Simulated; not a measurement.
# Pressure series in Be2C

Start from Be$_{2}$C (space group Fm-3m, No. 225; a = 4.3100 Å).

Cell and atoms are relaxed at each pressure.

Method: DFT with PBEsol, PAW potentials and a 420 eV plane-wave cutoff, without spin-orbit coupling, earlier PAW set.

```csv
pressure (GPa),volume per atom (Å³/atom)
-2,6.738
0,6.672
1.8,?
4.2,6.542
9,6.406
18,6.180
30,5.926
45,5.661
60,5.438
```

Problem. Fit the third-order Birch–Murnaghan form P(V) = (3B₀/2)[(V₀/V)^(7/3) − (V₀/V)^(5/3)]·[1 + (3/4)(B₀′ − 4)((V₀/V)^(2/3) − 1)] (squares taken in P) to the rows shown and predict the withheld row.

Solution. Least squares on the printed values gives V₀ = 6.672 Å³/atom, B₀ = 206 GPa, B₀′ = 3.5; this predicts 6.615 Å³/atom, and the run gives 6.615 Å³/atom, in agreement.

Load acts through the strain it causes; cell and atoms are relaxed under it. No phonon test of stability was made. Competing high-pressure phases were not computed.
